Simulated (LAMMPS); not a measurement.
Consider a symmetric tilt boundary about [001] in Al (fcc), boundary plane (10 7 0) of one grain on (10 -7 0) of the other (0 K).

Method: classical force field (static), pair style eam/alloy, file NiAlH_jea.eam.alloy; code LAMMPS.

The boundary energy (lowest found) is 0.237 J/m² and the excess volume is 0.54 Å. The Σ comes out as 149 and the rotation about the axis is 69.98 °. The disorientation (full cubic symmetry) is 20.02 ° and the largest excess energy of an atom is 0.17 eV. The lattice constant at 0 K comes out as 4.050 Å and the cost comes out as around 80 core-seconds (rough).

Potential: file NiAlH_jea.eam.alloy of the LAMMPS distribution; its header cites Moody and Baskes, Modell Sim Mater Sci Eng, 3, 289-307 (1995).

Caution: the potential EAM-type NiAlH_jea.eam.alloy is made for Ni, Ni3Al and hydrogen in them. Caution: the lowest energy was reached by 1 of 60 starts, so a lower structure may have been missed.
